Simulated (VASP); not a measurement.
# InAs: transverse stress against strain

InAs (zinc blende, F-43m, 28.479 Å³/atom and stress up to 0.05 GPa in the relaxed cell, cube axes along x, y and z) under a strain ε along a cube axis (axis z), the other axes held. r2SCAN in VASP (plane waves, PAW), 480 eV, 10×10×10 Γ-centred mesh, Gaussian smearing 0.05 eV; ions are relaxed, or left where forces stay under 0.02 eV/Å, within the symmetry of each cell. Stress is positive for a compressed cell.

Here s stands for strain and y for stress xx.

```csv
strain (%),stress xx (GPa)
-1.50,0.77
-1.00,0.53
-0.50,0.28
0.00,0.05
0.50,-0.17
1.00,-0.38
1.50,-0.58
3.00,?
```

Task: Fit y against s with a straight line, and predict the withheld value at s = 3.00.

Result: Means: s 0, y 0.071. About the means, the sum of products is -3.1600 and the sum of squares of s is 7.0000; the slope is their ratio. Least squares gives y = 0.071 - 0.4514·s. Residuals (row less fit): 0.022, 0.008, -0.017, -0.021, -0.015, 0.000, 0.026; standard error 0.021 (degrees of freedom: 5). The slope gives the elastic constant C12 = 45.1 ± 0.8 GPa (± standard error of the fit, which holds the terms cut off). At the withheld row, y = 0.071 - 0.4514 × 3.0 = -1.283 GPa. The calculation gives -1.15 GPa, 0.133 GPa above the prediction (6.9 % of the range of y in the table). The row lies outside the fitted rows, so this is an extrapolation. From the scatter of the fitted rows alone, a prediction at this place has a standard error of 0.032 GPa, so the miss is 4.2 times that.

A polynomial of degree 2 through the 12 other runs of the series gives -1.12 there, so most of the miss is curvature that the fit leaves out. This level leaves no gap over 0.05 eV at strain 0.50, 1.00, 1.50, 3.00 %. Rows are the converged runs of the series near zero and its far end, less any whose ions stayed unrelaxed beside relaxed ones; series whose fitted rows scatter by over a few per cent of the range, as at a crossing or softening among them, aren't shown in this form. Most that stay on the fit to the last digits aren't either.
